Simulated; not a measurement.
Starting structure for Y on the 1x1 (111) surface of rock-salt TiN (cut with top plane N), one in a 2x2 cell, started above the midpoint between a top-layer N and an N of the next N layer down (1.7 Å apart in the plane).

Host crystal: rock-salt TiN, a metal or without a clear band gap (PBE).

```yaml
crystal:
  lattice:
    - [6.00603, 0.00000, 0.00000]
    - [-3.00301, 5.20137, 0.00000]
    - [0.00000, 0.00000, 26.50000]
  atoms:
    - { symbol: N, position: [0.33333, 0.16667, 0.37010] }
    - { symbol: N, position: [0.33333, 0.66667, 0.37010] }
    - { symbol: N, position: [0.83333, 0.16667, 0.37010] }
    - { symbol: N, position: [0.83333, 0.66667, 0.37010] }
    - { symbol: Ti, position: [0.16667, 0.33333, 0.39923] }
    - { symbol: Ti, position: [0.16667, 0.83333, 0.39923] }
    - { symbol: Ti, position: [0.66667, 0.33333, 0.39923] }
    - { symbol: Ti, position: [0.66667, 0.83333, 0.39923] }
    - { symbol: N, position: [0.00000, 0.00000, 0.45713] }
    - { symbol: N, position: [0.00000, 0.50000, 0.45713] }
    - { symbol: N, position: [0.50000, 0.00000, 0.45713] }
    - { symbol: N, position: [0.50000, 0.50000, 0.45713] }
    - { symbol: Ti, position: [0.33333, 0.16667, 0.50000] }
    - { symbol: Ti, position: [0.33333, 0.66667, 0.50000] }
    - { symbol: Ti, position: [0.83333, 0.16667, 0.50000] }
    - { symbol: Ti, position: [0.83333, 0.66667, 0.50000] }
    - { symbol: N, position: [0.16667, 0.33333, 0.54287] }
    - { symbol: N, position: [0.16667, 0.83333, 0.54287] }
    - { symbol: N, position: [0.66667, 0.33333, 0.54287] }
    - { symbol: N, position: [0.66667, 0.83333, 0.54287] }
    - { symbol: Ti, position: [0.00000, 0.00000, 0.60077] }
    - { symbol: Ti, position: [0.00000, 0.50000, 0.60077] }
    - { symbol: Ti, position: [0.50000, 0.00000, 0.60077] }
    - { symbol: Ti, position: [0.50000, 0.50000, 0.60077] }
    - { symbol: N, position: [0.33333, 0.16667, 0.62990] }
    - { symbol: N, position: [0.33333, 0.66667, 0.62990] }
    - { symbol: N, position: [0.83333, 0.16667, 0.62990] }
    - { symbol: N, position: [0.83333, 0.66667, 0.62990] }
    - { symbol: Y, position: [0.25000, 0.00000, 0.72574] }
```

The numbers are results of PBE (plane waves to 420 eV, PAW), not measurements.

Slab: 29 atoms, 6.9 Å thick at the start under the adsorbate (thin: gaps and levels are the slab's own); k 5x5x1, smearing 0.1 eV, dipole-corrected; 12 atoms held, the rest relaxed; held to the start's symmetry, so lower structures may exist; no spin, no spin-orbit, no U, no dispersion correction. Held atoms (counted from 1): 1, 2, 3, 4, 5, 6, 7, 8, 9, 10, 11, 12.

Problem. Which atoms move most when this structure relaxes, how far, and what energy is gained?

Solution. the energy falls by 4.78 eV. At the end Y is bonded to 3 N at 2.15 Å; the nearest Ti are second neighbours, 3.03 Å away. In PBE this structure is, or lies within 0.03 eV of, the lowest of the starts that converged. Moves over a fifth of the largest (Å, atoms counted from 1):

| atom | Δx | Δy | Δz |
|---|---|---|---|
| Y29 | 0.00 | -0.87 | -1.03 |

Path of the relaxation:

| step | E − E_final (eV) | largest force component (eV/Å) |
|---|---|---|
| 1 | 4.777 | 3.064 |
| 3 | 2.828 | 2.583 |
| 4 | 2.099 | 1.679 |
| 6 | 0.836 | 1.968 |
| 7 | 0.309 | 1.506 |
| 9 | 0.001 | 0.047 |
| 10 | 0.001 | 0.047 |
| 12 | 0.000 | 0.004 |
